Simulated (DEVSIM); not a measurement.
Structure: Al/ZrO2/n-Ge capacitor, at 300 K.

| layer (left to right) | material | thickness (nm) | Nd (cm⁻³) |
|---|---|---|---|
| 1 | ZrO2 | 9.90 | - |
| 2 | Ge | 6100 | 9.5e15 |

Metal gate on the left, work function 4.1 eV. Fixed charge at the semiconductor interface 7e10 cm⁻² (in units of +e); no interface traps.

The device is made up for the run: typed textbook-type constants, with dimensions and the other settings drawn at random. Values at 300 K.

```
parameter      ZrO2       Ge
-------------  ----  -------
gap (eV)        5.7    0.664
affinity (eV)   2.6        4
permittivity     25       16
Nc (cm⁻³)         -  1.04e19
Nv (cm⁻³)         -     6e18
```

DEVSIM, 1D Poisson equation in equilibrium, Boltzmann statistics, complete ionisation; no quantum confinement or tunnelling. Metal contacts follow the ideal Schottky-Mott rule: no Fermi-level pinning, no interface dipoles.

The substrate doping was swept, all else fixed.

| substrate doping (cm^-3) | minimum of the low-frequency capacitance (μF/cm²) | threshold voltage (band bending 2φF) (V) | flat-band voltage (V) |
|---|---|---|---|
| 4.8e14 | 0.0284 | -0.33 | -0.16 |
| 9.5e14 | 0.0331 | -0.35 | -0.15 |
| 1.9e15 | 0.0410 | -0.37 | -0.13 |
| 4.8e15 | 0.0576 | -0.40 | -0.10 |
| 9.5e15 | 0.0719 | -0.42 | -0.09 |
| 1.9e16 | 0.0943 | -0.44 | -0.07 |

From the first row to the last the minimum of the low-frequency capacitance goes from 0.0284 to 0.0943. From the first row to the last the threshold voltage (band bending 2φF) goes from -0.33 to -0.44.
